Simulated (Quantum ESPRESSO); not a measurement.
A self-consistent single point of Ti3In (Fm-3m, 4 atoms in the cell) with Quantum ESPRESSO.

Method of the run: PBEsol, GBRV 1.5 ultrasoft (PBESOL) pseudopotentials (plane waves; Quantum ESPRESSO).

The change in words: lattice scaled by 0.98. Reference geometry:
```xyz
4
Lattice="0.0000 3.3211 3.3211 3.3211 0.0000 3.3211 3.3211 3.3211 0.0000" Properties=species:S:1:pos:R:3 pbc="T T T"
Ti     4.9816     4.9816     4.9816
Ti     1.6605     1.6605     1.6605
Ti     0.0000     0.0000     0.0000
In     3.3211     3.3211     3.3211
```
Moments meant for the start (each program seeds them in its own way; μB, in the order of the atoms Ti Ti Ti In): 0.0 0.0 1.0 0.0.

Reference input (self-consistent single point, DFT, PBEsol, plane waves, GBRV 1.5 ultrasoft (PBESOL) pseudopotentials): ecutwfc = 50 Ry; ecutrho = 400 Ry; occupations = smearing; smearing = fd; degauss = 0.0073499 Ry; nspin = 2; K_POINTS = automatic 8 8 8 0 0 0; conv_thr = 1e-10 Ry; mixing_beta = 0.4. This run's input differs from it in these lines:

```diff
@@ -36,5 +36,5 @@
 CELL_PARAMETERS angstrom
-   0.000000000     3.321060000     3.321060000
-   3.321060000     0.000000000     3.321060000
-   3.321060000     3.321060000     0.000000000
+   0.000000000     3.254639000     3.254639000
+   3.254639000     0.000000000     3.254639000
+   3.254639000     3.254639000     0.000000000
```

The program printed (abridged):

```
     Self-consistent Calculation

     iteration #  1     ecut=    50.00 Ry     beta= 0.40

     negative rho (up, down):  1.565E-03 1.837E-03

     total energy              =    -489.56210836 Ry
     estimated scf accuracy    <       5.17841674 Ry

     total magnetization       =     0.66 Bohr mag/cell
     absolute magnetization    =     0.74 Bohr mag/cell

     iteration #  2     ecut=    50.00 Ry     beta= 0.40

     negative rho (up, down):  9.980E-04 1.569E-03

     total energy              =    -490.53704918 Ry
     estimated scf accuracy    <       0.27083303 Ry

     total magnetization       =     0.69 Bohr mag/cell
   [... lines left out ...]

     total energy              =    -490.64994940 Ry
     estimated scf accuracy    <          1.8E-10 Ry

     total magnetization       =     1.42 Bohr mag/cell
     absolute magnetization    =     1.48 Bohr mag/cell

     iteration # 26     ecut=    50.00 Ry     beta= 0.40

     negative rho (up, down):  4.047E-04 9.287E-04

     Magnetic moment per site  (integrated on atomic sphere of radius R)
     atom   1 (R=0.253)  charge= 10.4189  magn=  0.1743
     atom   2 (R=0.253)  charge= 10.4189  magn=  0.1743
     atom   3 (R=0.253)  charge= 10.4673  magn=  0.7584
     atom   4 (R=0.253)  charge= 11.1989  magn= -0.0125
     End of self-consistent calculation

     the Fermi energy is    14.0165 ev

!    total energy              =    -490.64994940 Ry
     estimated scf accuracy    <          6.0E-11 Ry
     smearing contrib. (-TS)   =      -0.01311530 Ry
     internal energy E=F+TS    =    -490.63683410 Ry

     total magnetization       =     1.42 Bohr mag/cell
     absolute magnetization    =     1.48 Bohr mag/cell

     convergence has been achieved in  26 iterations

     negative rho (up, down):  4.047E-04 9.287E-04

     Forces acting on atoms (cartesian axes, Ry/au):

     atom    1 type  1   force =     0.00000000    0.00000000    0.00000000
   [... zero for the other atoms too ...]

     Total force =     0.000000     Total SCF correction =     0.000000

     negative rho (up, down):  4.047E-04 9.287E-04
          total   stress  (Ry/bohr**3)                   (kbar)     P=       16.85
   0.00011452  -0.00000000  -0.00000000           16.85       -0.00       -0.00
  -0.00000000   0.00011452  -0.00000000           -0.00       16.85       -0.00
  -0.00000000  -0.00000000   0.00011452           -0.00       -0.00       16.85

   JOB DONE.
```

The run converged in 26 iterations. Against the reference run the free energy falls by 10.7 meV/atom, the pressure goes from -4.66 to 1.68 GPa and the size of the net moment goes from 0.43 to 0.35 μB/atom.

The starting cell comes from a database of computed structures (which also holds hypothetical and non-ambient phases and stackings), without a prior relaxation at this level. For this run, on top of that: lattice scaled by 0.98. The run started with a moment on one Ti atom only and ended with all three Ti moments parallel; an antiparallel order between the Ti sites is also possible and isn't compared here.

Cost on one core of a shared machine: roughly 4 min.
